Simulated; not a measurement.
Take AlP in the zinc blende structure (space group F-43m, No. 216; a = 5.508 Å) as the base.

(Cell as relaxed with PBE.)

Levels (PAW): PBE (420 eV, scalar-relativistic without spin-orbit coupling); r2SCAN (500 eV, scalar-relativistic without spin-orbit coupling).

Each level relaxes its own structure.

```
base                      PBE    r2SCAN
-------------------  --------  --------
volume per atom      20.88 Å³  20.56 Å³
lattice parameter a   5.508 Å   5.479 Å
band gap              1.63 eV   1.93 eV
```

Perturbation: an isotropic linear strain of +1.41 %; the atoms relax in the strained cell.

```json
[
 {"quantity": "gap character", "PBE": "indirect, Γ → X", "r2SCAN": "…"},
 {"quantity": "band gap", "PBE": "1.71 eV", "r2SCAN": "…"},
 {"quantity": "pressure", "PBE": "-31.8 kbar", "r2SCAN": "…"}
]
```

Given the PBE results, estimate those of r2SCAN.


- gap character, r2SCAN: indirect, Γ → X
- band gap, r2SCAN: 2.00 eV
- pressure, r2SCAN: -34.9 kbar

PBE's band gap lies 0.29 eV below r2SCAN's; PBE's pressure lies 3.1 kbar above r2SCAN's; the two agree on the gap character. Neither level is exact; r2SCAN is the comparison here, not a measurement.

Whether these cells are dynamically stable was not tested.
